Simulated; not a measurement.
## A computed series for Rh2Ge: pressure series

Take Rh2Ge (space group Pnma, No. 62) as the base.

```
CELL_PARAMETERS angstrom
      5.51519     0.00000     0.00000
      0.00000     4.05243     0.00000
      0.00000     0.00000     7.65291
ATOMIC_POSITIONS crystal
  Ge 0.78735 0.75000 0.10401
  Ge 0.21265 0.25000 0.89599
  Ge 0.71265 0.25000 0.60401
  Ge 0.28735 0.75000 0.39599
  Rh 0.47065 0.75000 0.70506
  Rh 0.52935 0.25000 0.29494
  Rh 0.02935 0.25000 0.20506
  Rh 0.97065 0.75000 0.79494
  Rh 0.33737 0.75000 0.06973
  Rh 0.66263 0.25000 0.93027
  Rh 0.16263 0.25000 0.56973
  Rh 0.83737 0.75000 0.43027
```

Cell and atoms are relaxed at each pressure.

Level of theory: PBE, PAW, cutoff 420 eV, no spin-orbit coupling, earlier PAW set.

```tsv
pressure (GPa)	volume per atom (Å³/atom)
-2	14.401
-1	14.326
0	14.253
7	13.804
15	?
30	12.750
50	12.112
75	11.503
100	11.024
```

Task: Fit the third-order Birch–Murnaghan form P(V) = (3B₀/2)[(V₀/V)^(7/3) − (V₀/V)^(5/3)]·[1 + (3/4)(B₀′ − 4)((V₀/V)^(2/3) − 1)] (squares taken in P) to the rows shown and predict the withheld row.

Result: Least squares on the printed values gives V₀ = 14.253 Å³/atom, B₀ = 204 GPa, B₀′ = 5.0; this predicts 13.385 Å³/atom, and the run gives 13.380 Å³/atom, 0.005 lower.

Load acts through the strain it causes; cell and atoms are relaxed under it. Stability against distortions was not tested. No other phases were tried under pressure. The final runs are not spin-polarised.
